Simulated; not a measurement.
Neutral vacancies and substitutions in the 1x1 (10-10) surface of wurtzite AlN (cut with top plane Al + N), one in a 2x2 cell; formation energies from the elements' reference phases.

Host crystal: wurtzite AlN, with a band gap (PBE, scalar-relativistic without spin-orbit coupling).

Method: PBE (plane waves to 420 eV, PAW).

| defect | formation energy (eV) | moment (μB) |
|---|---|---|
| As on a Al site, surface | ? | – |
| Ge on a Al site, middle of the slab | ? | 0.0 |
| Nb on a Al site, surface | ? | 0.0 |
| Si on a Al site, middle of the slab | ? | 0.0 |
| W on a Al site, surface | 3.88 | 1.0 |

Q: Some entries are withheld; supply them.

A: 
- As on a Al site, surface, formation energy (eV): 1.78
- Ge on a Al site, middle of the slab, formation energy (eV): 3.86
- Nb on a Al site, surface, formation energy (eV): 1.98
- Si on a Al site, middle of the slab, formation energy (eV): 1.73
